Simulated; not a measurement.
SiS2 (Ibam, No. 72)

These are LDA (plane waves, PAW) values and carry that method's errors.

Numerical settings: plane-wave cutoff 520 eV, 8×8×8 k mesh, Fermi–Dirac smearing 0.01 eV, scalar-relativistic PAW data made under PBE.

Cell: relaxed at this level.

band gap: 2.46 eV (indirect)
smallest direct gap on the k points sampled: 2.59 eV
direct gap at Γ: 3.55 eV

Note: the volume lies 7 % below that of the published cell.

The computed numbers hold no vibrational or temperature effects.
